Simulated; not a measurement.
Surface energy of the (001) surface of TaAs in its 1x1 cell (cut with top plane As, bottom plane Ta), outermost plane spacing 0.97 Å in the ideal cut, worked from total energies, which count from the potentials' own zero.

Method: PBE (plane waves to 420 eV, PAW).

Slab: 8 atoms, As4Ta4, 9.8 Å thick at the start (thin: gaps and levels are the slab's own); k 11x11x1, smearing 0.1 eV, dipole-corrected; all atoms relaxed; held to the start's symmetry, so lower structures may exist; no spin, no spin-orbit, no U.

| quantity | value |
|---|---|
| slab, As4Ta4 | -59154.7288 eV |
| bulk cell, As2Ta2, on the slab's in-plane mesh | -29578.9511 eV |
| area of one face | 11.992 Å² |

Q: What surface energy follows, as the mean over the slab's two faces?

A: the slab holds N = 2 bulk cells, so E(slab) − N·E(bulk) = 3.173 eV. Divided by 2A = 23.98 Å² this is 132.3 meV/Å², and with 1 eV/Å² = 16.02 J/m², γ = 2.12 J/m².
